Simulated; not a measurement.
A computed series for Ge: response to strain

Take Ge in the diamond structure (space group Fd-3m, No. 227; a = 5.674 Å) as the base.

Strains are applied to the cell and any free atomic positions relax.

The values are results of r2SCAN (PAW; 500 eV plane waves; without spin-orbit coupling), not measurements.

Candidates:
(a) isotropic strain −1.50 %
(b) isotropic strain −0.50 %
(c) isotropic strain −2.00 %
(d) isotropic strain −2.50 %
(e) isotropic strain −3.00 %

Notes on the quantities. energy relative to the base: free energy F.

Q: Order them by energy relative to the base, highest first.

A: (e) isotropic strain −3.00 % (+46 meV/atom), (d) isotropic strain −2.50 % (+32 meV/atom), (c) isotropic strain −2.00 % (+20 meV/atom), (a) isotropic strain −1.50 % (+11 meV/atom), (b) isotropic strain −0.50 % (+1.2 meV/atom)

Whether these cells are dynamically stable was not tested.
